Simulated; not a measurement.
**Hypothetical CdI2 type CeO2, thickness series**

The parent structure is CeO$_{2}$ in the CdI2 type structure (space group P-3m1, No. 164; a = 3.602 Å, c = 4.523 Å; a hypothetical phase, not in the database extracts checked).

Free-standing slabs (3 atom(s) a layer) normal to the stacking axis with 15 Å of vacuum; in-plane cell relaxed.

Method: PBE-D3(BJ), no spin-orbit coupling, earlier PAW set.

| case | shortest interatomic distance | gap character | band gap |
|---|---|---|---|
| base | 2.268 Å | – | 2.23 eV |
| 1 layer | ___ | indirect, K–Γ (40 % along) → Γ | ___ |
| 2 layers | 2.270 Å | indirect, K–Γ (33 % along) → Γ | 2.33 eV |
| 3 layers | 2.269 Å | indirect, k = (0.182, 0.455, 0) in the run's primitive reciprocal basis → Γ | 2.30 eV |
| 4 layers | 2.269 Å | indirect, k = (0, 0.364, 0) in the run's primitive reciprocal basis → Γ | 2.27 eV |

Problem. Some entries are withheld; estimate them.

Solution. 
- 1 layer, shortest interatomic distance: 2.271 Å
- 1 layer, band gap: 2.40 eV

Whether these cells are dynamically stable was not tested. The starting moment on Ce in the base died away, as expected for Ce$^{4+}$ with its empty 4f shell. The final runs are not spin-polarised.
